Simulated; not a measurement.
Results of LC-ωPBE (PAW) for zinc-blende ZnO (metastable phase).

Numerical settings: plane-wave cutoff 460 eV, 8×8×8 k mesh, Fermi–Dirac smearing 0.01 eV, scalar-relativistic PAW data made under PBE.

The cell is scaled about its equilibrium volume:

| V (Å³/atom) | P (GPa) | direct gap at Γ (eV) |
|---|---|---|
| 11.048 | 9.53 | 7.806 |
| 11.339 | 4.59 | 7.730 |
| 11.630 | 0.26 | 7.655 |
| 11.821 | -2.28 | 7.607 |
| 12.211 | -6.85 | 7.508 |

A straight line through the gaps at Γ against ln V gives a volume deformation potential dE_g(Γ)/d ln V of -3.0 eV: the gap at Γ widens under compression.

Measured, for comparison: band gap 3.27 eV (temperature not stated, no zero-point or thermal correction, thin film (phase not grown in bulk); the source names no primary; as tabulated in Aras and Kılıç (2014), arXiv:1312.4272).

Note: the relaxation could not lower the start's symmetry, so the cell can be a saddle point above a distorted one.
